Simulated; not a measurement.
## Point defect O vacancy + Gd on the Hf site + Gd on the Hf site in monoclinic HfO2

The numbers are results of PBE, PAW (plane waves to 420 eV), not measurements. Cell: 96 sites, 2×2×2; final energies on a 2×2×2 shifted mesh. Sites at the start: the O(1,3-fold) site; Hf 2.05 Å away; Hf 2.07 Å away. Energies of charged states are corrected for periodic images (point charge plus alignment at distant sites). Dielectric constants: PBE linear response of the host. Host gap at this level: 4.04 eV. These values are not converged in cell size to better than tenths of an eV. Levels are measured in PBE's own, too narrow, gap. Spin–orbit coupling is left out, which matters for these heavy elements, and no Hubbard U is applied to the open shells. Each state is the lowest found from its start.

The name describes the start; the neighbours show where the atoms ended.

Charges from +1 to −1 were run; one beyond them could lie lower near a band edge.

```csv
charge,moment (μB),point group,largest move off a lattice site (Å),neighbours of the last Gd atom of the defect at the end (Å),image correction with alignment (eV)
+1†,13.0,–,0.30,"O 2.18, O 2.24, O 2.25, O 2.28, O 2.31, O 2.35",-0.05
0,"0 in all, 6.73 on one atom",C1,0.28,"O 2.18, O 2.23, O 2.25, O 2.27, O 2.31, O 2.35",0.00
−1,13.0,C1,0.23,"O 2.19, O 2.26, O 2.28, O 2.31, O 2.37, O 2.38",0.19
```

† Not settled in this cell, so no level is given: charge +1: carriers not clearly localised, level within 0.1 eV of a band edge or past it.

Point groups are those of the whole cell at tolerances of 0.03 and 0.1 Å ("near" where only the looser one holds); none is given for unsettled states.

Starting moments that weren't kept: charge +1 began with 7 μB and ended with 13.0; charge 0 began with 6 μB and ended with 0.0; charge −1 began with 7 μB and ended with 13.0.

Transition levels above the valence-band maximum: ε(0/−1) = 2.97 eV. With a charge missing or unsettled, these needn't be thermodynamic levels.

Flagged in the runs: a doubtful potential alignment, a host whose relaxation on this sampling wasn't shown to rest.

All states together cost around 11 core-hours (rough).
